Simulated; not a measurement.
Starting geometry of a relaxation of a model of amorphous Zr$_{24}$O$_{36}$, as a machine-learned potential (CHGNet) left it. It is a model cell: composition and starting density were chosen by hand, and all elements were melted together. Formal charges leave 24 electrons over.

```yaml
crystal:
  lattice:
    - [9.18191, 0.00000, 0.00000]
    - [0.00000, 9.18191, 0.00000]
    - [0.00000, 0.00000, 9.18191]
  atoms:
    - { symbol: Zr, position: [0.09593, 0.74700, 0.80742] }
    - { symbol: Zr, position: [0.77169, 0.87143, 0.55959] }
    - { symbol: Zr, position: [0.55518, 0.26560, 0.44181] }
    - { symbol: Zr, position: [0.46737, 0.68663, 0.73857] }
    - { symbol: Zr, position: [0.63682, 0.98383, 0.22215] }
    - { symbol: Zr, position: [0.96102, 0.92438, 0.10157] }
    - { symbol: Zr, position: [0.33024, 0.78069, 0.13709] }
    - { symbol: Zr, position: [0.66173, 0.35362, 0.77510] }
    - { symbol: Zr, position: [0.10213, 0.80609, 0.44069] }
    - { symbol: Zr, position: [0.24611, 0.33573, 0.64383] }
    - { symbol: Zr, position: [0.33668, 0.10289, 0.90058] }
    - { symbol: Zr, position: [0.73042, 0.67690, 0.96691] }
    - { symbol: Zr, position: [0.67852, 0.69351, 0.32875] }
    - { symbol: Zr, position: [0.21513, 0.45168, 0.96547] }
    - { symbol: Zr, position: [0.67990, 0.02104, 0.80859] }
    - { symbol: Zr, position: [0.97539, 0.54629, 0.20729] }
    - { symbol: Zr, position: [0.40650, 0.94152, 0.55849] }
    - { symbol: Zr, position: [0.87784, 0.17869, 0.41154] }
    - { symbol: Zr, position: [0.56489, 0.37583, 0.10437] }
    - { symbol: Zr, position: [0.26289, 0.13238, 0.24601] }
    - { symbol: Zr, position: [0.92357, 0.49986, 0.59511] }
    - { symbol: Zr, position: [0.02140, 0.08983, 0.73294] }
    - { symbol: Zr, position: [0.31923, 0.52525, 0.37588] }
    - { symbol: Zr, position: [0.87761, 0.21067, 0.08589] }
    - { symbol: O, position: [0.56194, 0.75365, 0.52824] }
    - { symbol: O, position: [0.15828, 0.92352, 0.23050] }
    - { symbol: O, position: [0.55183, 0.74540, 0.13085] }
    - { symbol: O, position: [0.01245, 0.39964, 0.04357] }
    - { symbol: O, position: [0.13171, 0.95776, 0.90071] }
    - { symbol: O, position: [0.45343, 0.92963, 0.79723] }
    - { symbol: O, position: [0.57472, 0.16645, 0.64471] }
    - { symbol: O, position: [0.74888, 0.35920, 0.53661] }
    - { symbol: O, position: [0.33270, 0.29016, 0.08624] }
    - { symbol: O, position: [0.81542, 0.51426, 0.79564] }
    - { symbol: O, position: [0.95778, 0.72713, 0.61926] }
    - { symbol: O, position: [0.11396, 0.51225, 0.75581] }
    - { symbol: O, position: [0.53945, 0.48002, 0.32863] }
    - { symbol: O, position: [0.92646, 0.76054, 0.28376] }
    - { symbol: O, position: [0.55776, 0.20337, 0.92617] }
    - { symbol: O, position: [0.84349, 0.20124, 0.83841] }
    - { symbol: O, position: [0.74980, 0.53084, 0.15243] }
    - { symbol: O, position: [0.38080, 0.52052, 0.60645] }
    - { symbol: O, position: [0.30152, 0.68179, 0.91928] }
    - { symbol: O, position: [0.73452, 0.92219, 0.01348] }
    - { symbol: O, position: [0.45770, 0.06082, 0.37218] }
    - { symbol: O, position: [0.32161, 0.75907, 0.37297] }
    - { symbol: O, position: [0.40539, 0.00049, 0.09835] }
    - { symbol: O, position: [0.08666, 0.55809, 0.42396] }
    - { symbol: O, position: [0.02541, 0.28063, 0.58002] }
    - { symbol: O, position: [0.98805, 0.99619, 0.50888] }
    - { symbol: O, position: [0.16658, 0.25001, 0.85272] }
    - { symbol: O, position: [0.96160, 0.70206, 0.00083] }
    - { symbol: O, position: [0.55234, 0.52131, 0.90434] }
    - { symbol: O, position: [0.05016, 0.20134, 0.26733] }
    - { symbol: O, position: [0.21478, 0.57268, 0.16801] }
    - { symbol: O, position: [0.69653, 0.23233, 0.24613] }
    - { symbol: O, position: [0.30521, 0.29470, 0.41664] }
    - { symbol: O, position: [0.26485, 0.10017, 0.65728] }
    - { symbol: O, position: [0.25127, 0.78882, 0.64375] }
    - { symbol: O, position: [0.68911, 0.78156, 0.77228] }
```

Computed with PBE, scalar-relativistic without spin-orbit coupling (plane waves to 420 eV, PAW). Sampling: one k-point at (1/4, 1/4, 1/4); Fermi-Dirac width 0.1 eV; no spin polarisation. One k-point is coarse where levels lie close to the Fermi energy, as here: forces can move by some tenths of an eV/Å on a denser mesh. The cell may change its volume, not its shape.

Neighbours within Zr-Zr 3.41 Å, Zr-O 2.80 Å, O-O 1.58 Å count as bonded. Two cations that share two anions don't count as bonded, nor two that share one unless they lie closer than Zr-Zr 3.32 Å.

Task: What does the relaxation do?

Result: The energy falls by 86 meV/atom in 35 steps, and the largest force component goes from 2.75 to 0.022 eV/Å. Self-consistency was reached. The volume changes by -2.3 %, to 756.6 Å³ (the energy change holds a step of up to some meV/atom where a fresh plane-wave basis is taken at the new cell). Stress components of up to 3.4 GPa stay. Mean coordination at one set of cut-offs (metal atoms count anions alone where O, N, F or Cl are present): Zr 5.88 to 6.17, O 3.92 to 4.11. A later run seeded with moments lost them.

Task: How do the atoms move (Å, apart from the cell's own change and a common shift)?

Result: 
```tsv
atom	dx	dy	dz
Zr12	0.58	-0.71	-0.18
O44	0.09	-0.79	0.44
O31	-0.80	0.22	-0.04
Zr23	0.27	0.50	0.56
O42	0.67	-0.36	0.17
O27	-0.37	0.33	0.50
Zr15	0.11	-0.33	0.58
O54	-0.08	0.58	-0.30
O28	-0.30	0.36	-0.27
O59	0.34	-0.35	-0.15
O26	-0.24	0.39	0.10
O34	-0.09	-0.24	-0.36
O50	-0.43	0.00	0.10
Zr16	0.17	-0.22	0.32
Zr20	0.06	0.40	-0.05
O52	0.27	0.07	-0.29
O40	-0.30	-0.17	-0.20
O32	-0.05	-0.39	0.02
Zr24	-0.05	0.17	-0.34
O46	-0.15	0.34	-0.08
O57	0.05	0.35	-0.02
Zr2	0.00	-0.26	0.20
Zr5	-0.14	0.19	-0.22
O48	0.26	0.15	0.13
Zr7	-0.23	0.22	-0.03
O60	0.01	-0.27	0.16
Zr8	-0.23	-0.19	-0.09
O47	-0.23	0.21	-0.02
O51	-0.26	-0.10	0.13
O36	0.24	-0.04	-0.16
O58	-0.19	-0.21	0.02
Zr1	0.20	0.10	-0.18
Zr21	0.16	-0.18	-0.15
O29	0.16	-0.10	0.20
O33	-0.01	0.24	-0.12
Zr4	0.09	-0.10	0.23
O37	-0.12	0.16	-0.14
Zr3	-0.09	0.17	-0.12
Zr11	0.06	0.09	-0.19
Zr18	0.09	0.13	-0.12
Zr13	0.05	-0.02	-0.20
Zr17	0.17	0.10	-0.02
Zr10	0.10	-0.17	0.04
Zr6	0.03	-0.11	-0.14
O45	-0.10	0.15	-0.04
Zr14	-0.16	0.07	-0.06
Zr9	-0.10	0.15	0.05
O41	0.13	0.02	0.10
O56	0.12	0.10	-0.04
O49	0.09	-0.12	-0.03
Zr22	-0.05	-0.10	0.09
O55	-0.03	0.13	0.01
O30	0.11	-0.07	0.02
O39	-0.03	-0.10	0.07
O53	0.06	-0.05	0.10
O38	0.02	-0.12	0.02
O25	-0.08	-0.05	-0.04
O35	0.03	-0.09	0.01
O43	0.07	-0.01	0.02
Zr19	0.04	-0.04	0.02
```
